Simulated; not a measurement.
A periodic model of amorphous Si24O55 on polar orthorhombic ZrO2 (001): the first 112 atoms (O72Zr40) started as the crystal, and the film has two interfaces. The film was packed at random, melted and quenched on the CHGNet potential while the crystal's atoms were held, annealed with the faces free, and all was then relaxed with DFT. O atoms were pushed apart under 1.9 Å during the dynamics, to hinder bonds among them. The hot cell started wider than the set density and was brought back towards it in steps. It is the lowest in DFT energy of 8 quenches. It is a model cell: composition and starting density were chosen by hand, and it holds one O atom fewer than its Zr and Si would have as ZrO2 and SiO2. No dispersion term was used. The lateral cell is the crystal's; c was relaxed. The relaxation (PBE, scalar-relativistic without spin-orbit coupling (plane waves to 420 eV, PAW)) ran on the zone centre alone; on a 2×2×1 Γ-centred mesh force components of up to 0.06 eV/Å and stress components of up to 0.8 GPa stay. A PBE run seeded with moments lost them. It is one small, fast-quenched sample.

```xyz
191
Lattice="10.6476 0.0000 0.0000 0.0000 10.1959 0.0000 0.0000 0.0000 25.2530" Properties=species:S:1:pos:R:3 pbc="T T T"
O      1.2953     2.7353     1.3631
O      3.9997     2.2513     1.6402
O      1.3199     7.6845     1.5294
O      4.0563     7.3813     1.4511
O      6.6454     2.8200     1.5374
O      9.2703     2.3154     1.5508
O      6.7104     7.7461     1.5995
O      9.3756     7.4307     1.8871
O      3.2810     4.6048     2.5173
O      0.6093     0.3896     2.2892
O      3.2826     9.7297     2.3017
O      0.7841     5.3302     2.5587
O      9.0197     4.8227     1.9322
O      6.0634     0.2957     2.0702
O      8.6649     9.7343     2.4668
O      6.0467     5.4717     2.7095
O      1.3000     2.6789     4.1342
O      3.9281     2.2650     4.1659
O      1.3017     7.7877     4.2103
O      3.9666     7.3924     4.1063
O      6.5971     2.6990     4.1446
O      9.2598     2.2756     4.1486
O      6.6185     7.8581     4.1554
O      9.2623     7.3941     4.3491
O      4.7039     4.6037     4.9442
O      1.9894     0.3054     4.7872
O      4.6595     9.7748     4.7504
O      2.0344     5.4818     4.9891
O      9.9919     4.6429     4.7601
O      7.3203     0.3504     4.7842
O     10.0197     9.7759     4.9072
O      7.4150     5.4495     4.9052
O      1.4528     2.6756     6.7252
O      4.1071     2.2979     6.7356
O      1.4753     7.8216     6.8019
O      4.1555     7.4131     6.6529
O      6.7834     2.7297     6.7367
O      9.4564     2.2914     6.7287
O      6.8166     7.7935     6.7072
O      9.5030     7.4419     6.9017
O      3.3709     4.6606     7.3781
O      0.7349     0.3103     7.3695
O      3.4112     9.7710     7.3924
O      0.7093     5.4218     7.4533
O      8.7706     4.7090     7.3078
O      6.0592     0.3267     7.2669
O      8.7447     9.7969     7.4432
O      6.0561     5.4765     7.3392
O      1.3959     2.7758     9.2866
O      3.9806     2.2355     9.2754
O      1.3367     7.8184     9.4108
O      4.0302     7.3933     9.1684
O      6.5451     2.7464     9.3048
O      9.1419     2.4124     9.2489
O      6.6346     7.8572     9.2298
O      9.2926     7.3881     9.5322
O      4.6068     4.6657     9.8128
O      1.9734     0.2781     9.9693
O      4.7167     9.7938    10.0316
O      1.9832     5.4258     9.9446
O     10.0109     4.6395     9.9665
O      7.2242     0.3092     9.7549
O      9.9909     9.7928    10.1964
O      7.2660     5.2942     9.7216
O      1.8306     2.5091    12.0521
O      4.3029     2.3354    11.8619
O      0.6082     7.2398    12.2732
O      3.9995     6.8816    11.6551
O      7.0755     2.2801    11.8289
O      9.5649     1.9714    12.0829
O      7.1290     7.3445    11.6487
O      0.2927     9.7807    13.0570
Zr     3.0207     3.6760     0.3109
Zr     0.0559     1.2524     0.2392
Zr     2.7706     8.8282     0.2451
Zr    10.5409     6.0557     0.9048
Zr     8.1084     3.6270     0.2578
Zr     5.2228     1.3250     0.1653
Zr     8.3646     8.6408     0.5170
Zr     5.6033     6.4735     0.0827
Zr     5.1386     3.7102     2.8952
Zr     2.4862     1.3003     2.8584
Zr     5.1492     8.7595     2.7619
Zr     2.5616     6.4416     2.8778
Zr    10.4834     3.5195     2.9198
Zr     7.7311     1.3147     2.8444
Zr    10.5267     8.8590     3.0571
Zr     7.7711     6.4358     3.0128
Zr     2.8811     3.6913     5.4400
Zr     0.2344     1.3274     5.4735
Zr     2.8904     8.7746     5.4341
Zr     0.2031     6.3726     5.5259
Zr     8.2249     3.6791     5.4831
Zr     5.5009     1.3145     5.4230
Zr     8.1936     8.8397     5.4933
Zr     5.5542     6.3907     5.3896
Zr     5.2008     3.7221     7.9363
Zr     2.4859     1.3027     8.0387
Zr     5.2541     8.7919     7.9046
Zr     2.5254     6.3955     7.9704
Zr    10.5090     3.6164     8.1005
Zr     7.8591     1.3662     8.0072
Zr    10.5281     8.8421     8.1353
Zr     7.9084     6.4160     8.0022
Zr     2.8507     3.6330    10.3997
Zr     0.4862     0.7972    11.4913
Zr     3.0245     8.7881    10.4652
Zr     0.2330     6.3807    10.5085
Zr     8.2123     3.6889    10.5996
Zr     5.5502     1.4399    10.5238
Zr     8.1127     8.9769    10.6475
Zr     5.5689     6.4006    10.3115
Si     7.4257     3.3633    18.5038
Si     4.6883     2.3504    15.5376
Si     2.7685     4.6052    16.6629
Si     4.2416     5.8576    12.9087
Si     7.3546     6.0979    12.6945
Si     9.8604     4.8548    19.0008
Si     8.1024     2.8319    15.5916
Si     8.1498     1.4084    12.7735
Si     4.6813     9.7902    16.9689
Si    10.5890     4.3516    15.9569
Si     3.5049     4.2861    21.5839
Si     6.9307    10.0588    21.2944
Si     6.2727     9.0797    18.5753
Si     9.6603     6.3185    23.4791
Si     3.1859     2.7855    12.9914
Si     8.1044     1.8153    23.1258
Si     1.2851     8.4662    13.1698
Si     6.9012     7.4299    22.8904
Si     2.0648     4.4736    19.7496
Si     6.1432     2.6100    21.1962
Si     3.1415     7.3904    15.4191
Si     7.5895     6.3241    18.2319
Si     1.9392     6.0334    23.6232
Si     8.3090     5.8182    15.3275
O      8.1890     0.4099    22.2526
O      4.9889     3.6512    21.6890
O      8.9216     6.1871    19.1942
O      8.9148     3.5277    19.2032
O      4.1852     1.0780    16.6065
O      6.8336     4.8722    18.2294
O      0.5005     4.8844    19.9858
O      2.3908     4.2121    18.2046
O      4.5318     9.7104    25.0714
O      9.9088     5.5587    15.0622
O      3.8465     2.3234    24.3866
O      7.9514     1.7483    14.3572
O      7.5621     4.3544    15.2434
O      3.9267     8.6600    16.0360
O      4.1051     3.8140    16.2564
O      2.8444     6.2590    16.5550
O      8.4270     5.0028    12.1941
O      5.7735     1.0276    21.5301
O      9.6090     5.0054    24.5050
O      6.6418     7.5036    18.7844
O      4.0934     6.6021    14.3150
O      1.7813     7.9176    14.6292
O      2.6456     7.4397    24.0014
O      7.6757     6.7342    14.1383
O      1.6066     5.2944    25.0909
O      9.7554     2.9717    15.7172
O      3.1901     5.4901    20.4709
O      8.3511     6.6357    22.5580
O      8.0357     6.6419    16.6953
O      5.8160     5.3989    12.5637
O      6.5542     8.5459    21.7587
O      7.1951     5.3400     0.1093
O      3.2949     4.4931    12.7202
O     10.4116     4.8615    17.4855
O      2.9370     4.8492    23.0312
O      4.6276     9.3667    18.6042
O      5.6548     6.4727    23.2698
O      9.2516     0.0230    25.1388
O      3.2832     2.1579    14.4264
O      7.5179     2.9454    22.0618
O      7.1657     9.9275    19.6760
O      9.8040     7.4954    24.6437
O      4.5820     4.8072     0.2882
O      2.5768     9.0939    12.3499
O      6.3635     9.5632    16.9858
O      7.9420    10.0290    12.3758
O      1.5837     0.1454    24.9718
O      0.5166     6.2198    22.7854
O      6.4201     2.6902    19.5941
O      6.9961     1.8757    24.3838
O      7.0658     8.2291    24.3201
O      9.4200     2.3664    23.9627
O      1.5207     4.1722    15.6628
O      2.4468     3.2445    20.8246
O      7.5499     2.4859    17.1179
```

Neighbours within O-O 1.58 Å, O-Zr 2.62 Å, O-Si 1.94 Å, Zr-Zr 3.41 Å, Zr-Si 2.93 Å, Si-Si 2.60 Å count as bonded. Two cations that share two anions don't count as bonded, nor two that share one unless they lie closer than Zr-Zr 3.32 Å, Zr-Si 2.85 Å, Si-Si 2.38 Å. Bonds from atoms of the crystal to atoms of the film: 31 Zr-O, 8 O-Si.

At PBE the highest filled and lowest empty level of the cell lie 0.50 eV apart on a 2×2×1 Γ-centred mesh and 0.60 eV at the zone centre alone. The highest filled level is a single defect level far above the other filled ones (at PBE 8.1 eV against 5.4 eV for the next), so these gaps are not those of a defect-free interface. Single points at the zone centre follow on the same geometry (r2SCAN at 500 eV). Shares are charges in the atoms' smoothed Voronoi cells, summed over 1 Å slices within the crystal's planes.

Question: What gap do r2SCAN give at the zone centre, and where do the two edge levels lie?

Answer: 
```csv
functional,gap at the zone centre (eV),share of the highest filled level in the crystal's slices,share of the lowest empty level there
PBE,0.60,0.04,0.99
r2SCAN,0.74,0.04,0.99
```
At r2SCAN the highest filled level lies in the film or at its faces and the lowest empty one in the crystal.
